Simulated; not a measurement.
# TMG on monolayer graphene

Model: monolayer graphene, 5x5 cell, one far atom fixed; cell 12.3 x 12.3 Å at 60°; in-plane lattice constant set by hand. All values below come from PBE-D3(BJ) (plane waves to 420 eV, PAW). Sampling: 3x3x1 k points. The slab states were run without spin polarisation. Cell and mesh are as stated and are not converged limits. Barriers come from a climbing-image nudged elastic band between relaxed ends, or a saddle search from its top (force threshold 0.05 eV/Å), without zero-point or thermal terms. A partial Hessian shows a single imaginary mode at the top of step 1 and none at the highest image of step 2. The ends were relaxed from one prepared geometry each.

1. TMG dissociates at its Ga-C bond, Ga on C and C on C (ending with C(24)-C(a1), C(25)-Ga(a0)): barrier 2.83 eV forward and 0.67 eV back, reaction energy +2.17 eV. The reagent first adsorbs with -0.48 eV.
2. TMG dissociates at its C-H bond, C on C and H on C (ending with C(24)-H(b2), C(25)-C(b1)): the relaxed end lies at +2.54 eV. No barrier was found: the highest image, at 2.58 eV, already has the bonds of the end (C(24)-H(b2) 1.11 Å), and the images before it stand too far apart to show the saddle, which may lie higher. The reagent first adsorbs with -0.49 eV.

Negative energies mean that energy is released. Adsorption energies are against the free molecule and the surface state that the step starts from.

Tried once and not found as planned:
- TMG dissociates at its Ga-C bond, Ga on C and C on C (planned to end with C(15)-C(a1), C(25)-Ga(a0)): the run ended elsewhere (formed: C(15)-C(a1), C(26)-Ga(a0); broken: Ga(a0)-C(a1)).

Here TMG is trimethylgallium.
